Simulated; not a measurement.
**Antifluorite Rb2S: band gap by level of theory**

No measured gap is used here.

**Question.** Put these levels in order of the band gap that they give for antifluorite Rb2S, smallest first: G0W0@HSE06, G0W0@PBE0, LDA.

**Answer.** LDA (1.90 eV), G0W0@HSE06 (4.21 eV), G0W0@PBE0 (4.46 eV)

LDA is at its own relaxed cell (35.52 Å³/atom), and both G0W0 levels are at the measured cell.

Computed values are for a static lattice. Levels without +SOC have no spin–orbit coupling; where heavier elements are present it shifts gaps, mostly down, and can invert bands.  A ± on a computed value is a rough bar: the spread of its extrapolation, a floor set from checks against published values, or a statistical error. G0W0@HSE06, G0W0@PBE0: GW on a hybrid start was not checked against another program. Values are at the measured cell; LDA at the level's own relaxed cell. The program's density-functional and Hartree–Fock values are scalar-relativistic unless marked +SOC, with PAW data made under PBE.
